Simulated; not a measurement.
The parent structure is Mg₂Sn (space group Fm-3m, No. 225; a = 6.8176 Å; relaxed with 0.1 eV smearing). Axes: x, y, z lie along the cube axes.

All numbers come from PBE (PAW, scalar-relativistic without spin-orbit coupling).

Before the change:

| Quantity | Value |
|---|---|
| Pressure | 0.0 GPa |

The change: biaxial strain +3.00 %, plane normal [001], relaxed out of plane (Cartesian); in-plane vectors clamped, the third vector and the atoms free.

Task: What does the calculation give for the ratio −ε⊥/ε∥ and pressure after the change?

Result: The ratio −ε⊥/ε∥ is 0.74; the pressure (mean of the normal stresses, compression positive) goes from zero to -1.3 GPa.

Whether these cells are dynamically stable was not tested.
